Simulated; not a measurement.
Given:

```xyz
2
Lattice="0.0000 2.4403 2.3683 2.4403 0.0000 2.3683 2.4403 2.4403 0.0000" Properties=species:S:1:pos:R:3 pbc="T T T"
Y      0.0000     0.0000     0.0000
N      2.4403     2.4403     2.3683
```

Calculation: PBE, rigid bands (plane waves, PAW, scalar-relativistic). Condition of this run: uniaxial stress along [001] of 9 GPa (compression positive) (the target of the relaxation). Cell: cell and atoms relaxed with PBEsol, then loaded as said.

Task: Is this a good metal at this level?

Result: No. No gap shows, but r2SCAN opens one on the same cell, so the missing gap may be the functional's error (that test had no spin-orbit coupling). N(E_F) = 0.0116 states/eV a cell at 300 K and the Drude plasma energy along the best axis is 0.30 eV, far under that of a simple or noble metal. Both figures are rough: the bands barely overlap, and every second point of the 16×16×16 k-mesh alone would show a gap.

Spin-orbit coupling is left out; it can open or close a small gap.
